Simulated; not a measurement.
## AlH₃ (R-3c, No. 167; start mp-23933): volume per atom by level of theory

No measured value is used here.

| level (code) | value (Å³/atom) |
|---|---|
| LDA | 7.78 |
| PBE | 8.61 |
| PBEsol | 8.02 |
| PBE-D3(BJ) | 7.98 |
| PBE-D4 | 8.07 |

LDA, PBE, PBEsol, PBE-D3(BJ), PBE-D4: the relaxation could not lower the start's symmetry, so the cell can be a saddle point above a distorted one. The program's density-functional and Hartree–Fock values are scalar-relativistic unless marked +SOC, with PAW data made under PBE.

A start named mp-… is a Materials Project structure, which can be a computed phase never made.

The program is a code for electronic structure.
